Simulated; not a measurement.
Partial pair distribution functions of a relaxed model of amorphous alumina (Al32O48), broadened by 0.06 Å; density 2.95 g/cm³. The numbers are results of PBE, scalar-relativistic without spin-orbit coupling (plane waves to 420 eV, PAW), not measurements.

It comes from a melt-quench run on a machine-learned potential (CHGNet), relaxed afterwards by DFT. O atoms were pushed apart under 1.9 Å during the dynamics, to hinder bonds among them. It is the lowest in DFT energy of 2 quenches. It is a model cell: composition and starting density were chosen by hand, and all elements were melted together. No dispersion term was used. Its density started from a set value of 3.04 and ended at 2.95 g/cm³. The simulated quench (nominally 280 K/ps over its main leg) is rapid and tends to freeze in more defects than a deposited or slowly cooled glass has. A cell of this size samples the disorder only roughly. The volume was free in the relaxation, at fixed shape. Stress components on the final sampling reach 1.0 GPa.

```json
[
 {"r (Å)": "1.50", "g Al-O": "0.00", "g Al-Al": "0.00", "g O-O": "0.00"},
 {"r (Å)": "1.60", "g Al-O": "0.28", "g Al-Al": "0.00", "g O-O": "0.00"},
 {"r (Å)": "1.70", "g Al-O": "3.77", "g Al-Al": "0.00", "g O-O": "0.00"},
 {"r (Å)": "1.80", "g Al-O": "8.95", "g Al-Al": "0.00", "g O-O": "0.00"},
 {"r (Å)": "1.90", "g Al-O": "5.03", "g Al-Al": "0.00", "g O-O": "0.00"},
 {"r (Å)": "2.00", "g Al-O": "1.61", "g Al-Al": "0.00", "g O-O": "0.00"},
 {"r (Å)": "2.10", "g Al-O": "0.39", "g Al-Al": "0.00", "g O-O": "0.00"},
 {"r (Å)": "2.20", "g Al-O": "0.06", "g Al-Al": "0.00", "g O-O": "0.00"},
 {"r (Å)": "2.30", "g Al-O": "0.05", "g Al-Al": "0.00", "g O-O": "0.13"},
 {"r (Å)": "2.40", "g Al-O": "0.06", "g Al-Al": "0.00", "g O-O": "0.71"},
 {"r (Å)": "2.50", "g Al-O": "0.18", "g Al-Al": "0.06", "g O-O": "1.43"},
 {"r (Å)": "2.60", "g Al-O": "0.11", "g Al-Al": "0.66", "g O-O": "1.86"},
 {"r (Å)": "2.70", "g Al-O": "0.12", "g Al-Al": "0.98", "g O-O": "2.16"},
 {"r (Å)": "2.80", "g Al-O": "0.09", "g Al-Al": "1.35", "g O-O": "2.42"},
 {"r (Å)": "2.90", "g Al-O": "0.29", "g Al-Al": "1.95", "g O-O": "2.54"},
 {"r (Å)": "3.00", "g Al-O": "0.36", "g Al-Al": "1.86", "g O-O": "2.63"},
 {"r (Å)": "3.10", "g Al-O": "0.50", "g Al-Al": "2.47", "g O-O": "1.86"},
 {"r (Å)": "3.20", "g Al-O": "0.70", "g Al-Al": "2.52", "g O-O": "1.20"},
 {"r (Å)": "3.30", "g Al-O": "0.57", "g Al-Al": "2.37", "g O-O": "1.04"},
 {"r (Å)": "3.40", "g Al-O": "0.61", "g Al-Al": "1.82", "g O-O": "0.64"},
 {"r (Å)": "3.50", "g Al-O": "1.07", "g Al-Al": "1.24", "g O-O": "0.50"},
 {"r (Å)": "3.60", "g Al-O": "1.29", "g Al-Al": "0.65", "g O-O": "0.56"},
 {"r (Å)": "3.70", "g Al-O": "1.21", "g Al-Al": "0.51", "g O-O": "0.58"},
 {"r (Å)": "3.80", "g Al-O": "1.43", "g Al-Al": "0.55", "g O-O": "0.60"},
 {"r (Å)": "3.90", "g Al-O": "1.62", "g Al-Al": "0.45", "g O-O": "0.50"},
 {"r (Å)": "4.00", "g Al-O": "1.58", "g Al-Al": "0.41", "g O-O": "0.50"},
 {"r (Å)": "4.10", "g Al-O": "1.73", "g Al-Al": "0.55", "g O-O": "0.56"},
 {"r (Å)": "4.20", "g Al-O": "1.60", "g Al-Al": "0.76", "g O-O": "0.64"},
 {"r (Å)": "4.30", "g Al-O": "1.57", "g Al-Al": "1.15", "g O-O": "0.68"},
 {"r (Å)": "4.40", "g Al-O": "1.22", "g Al-Al": "1.17", "g O-O": "0.77"},
 {"r (Å)": "4.50", "g Al-O": "1.11", "g Al-Al": "0.81", "g O-O": "0.92"},
 {"r (Å)": "4.60", "g Al-O": "1.14", "g Al-Al": "0.69", "g O-O": "0.91"},
 {"r (Å)": "4.70", "g Al-O": "1.05", "g Al-Al": "0.74", "g O-O": "0.99"},
 {"r (Å)": "4.80", "g Al-O": "0.85", "g Al-Al": "0.78", "g O-O": "1.20"}
]
```

Within 2.22 Å each Al has 4.41 O neighbours on average.
